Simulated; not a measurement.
Strongest site found for N on several surfaces, against ½ N2(g).

Host crystals: fcc Pt, fcc Pd, hcp Ti and rock-salt TiN, all metallic.

The numbers are results of PBE (plane waves to 420 eV, PAW), not measurements.

Counted are starts at which the adsorbate stayed whole and on top. Thin slabs; no dispersion, zero-point or thermal terms; negative values mean binding.

```csv
"surface, area an adsorbate",bonded to,E_ads (eV),shortest bond to the host (Å)
"fcc Pt (111), 27 Å²",3 Pt,0.41,1.95
"hcp Ti (0001), 30 Å²",3 Ti,-2.83,1.90
"fcc Pd (111), 27 Å²",3 Pd,(withheld),1.90
"rock-salt TiN (111) (Ti on top), 8 Å²",3 Ti,-1.76,1.90
"fcc Pt (111), 7 Å²",3 Pt,(withheld),1.99
"fcc Pt (111), 14 Å²",3 Pt,(withheld),1.93
"rock-salt TiN (111) (Ti on top), 16 Å²",3 Ti,-2.26,1.92
```

Question: What belongs in the gaps?

Answer: 
- fcc Pd (111), 27 Å², E_ads (eV): 0.40
- fcc Pt (111), 7 Å², E_ads (eV): 1.57
- fcc Pt (111), 14 Å², E_ads (eV): 0.90
